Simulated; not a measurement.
**GaCo, response to strain**

The parent structure is GaCo in the CsCl type structure (space group Pm-3m, No. 221; a = 2.841 Å; not spin-polarised; relaxed with 0.1 eV smearing). Axes: x, y, z lie along the cube axes.

Strains are applied to the cell and any free atomic positions relax; under biaxial strain the out-of-plane vector relaxes too.

Level of theory: PBEsol/PAW, no spin-orbit coupling.

Notes on the quantities. pressure: mean of the normal stresses, compression positive; energy relative to the base: free energy F.

```json
[
 {"variant": "base", "pressure": "0.0 GPa", "energy relative to the base": "0 meV/atom", "shortest interatomic distance": "2.460 Å"},
 {"variant": "biaxial strain −0.70 %, plane normal [001], relaxed out of plane", "pressure": "0.7 GPa", "energy relative to the base": "+0.5 meV/atom", "shortest interatomic distance": "___"},
 {"variant": "biaxial strain −2.42 %, plane normal [110], relaxed out of plane", "pressure": "6.9 GPa", "energy relative to the base": "+17 meV/atom", "shortest interatomic distance": "2.401 Å"},
 {"variant": "isotropic strain −1.54 %", "pressure": "___", "energy relative to the base": "+16 meV/atom", "shortest interatomic distance": "2.422 Å"},
 {"variant": "isotropic strain −0.33 %", "pressure": "___", "energy relative to the base": "+0.7 meV/atom", "shortest interatomic distance": "2.452 Å"},
 {"variant": "tensor shear ε_xz = −2.38 %", "pressure": "___", "energy relative to the base": "+9.9 meV/atom", "shortest interatomic distance": "2.421 Å"}
]
```

Task: Complete the table.

Result: 
- biaxial strain −0.70 %, plane normal [001], relaxed out of plane, shortest interatomic distance: 2.458 Å
- isotropic strain −1.54 %, pressure: 10.4 GPa
- isotropic strain −0.33 %, pressure: 2.0 GPa
- tensor shear ε_xz = −2.38 %, pressure: 0.5 GPa

Whether these cells are dynamically stable was not tested. Seeded moments were not kept for the base. The final runs are not spin-polarised.
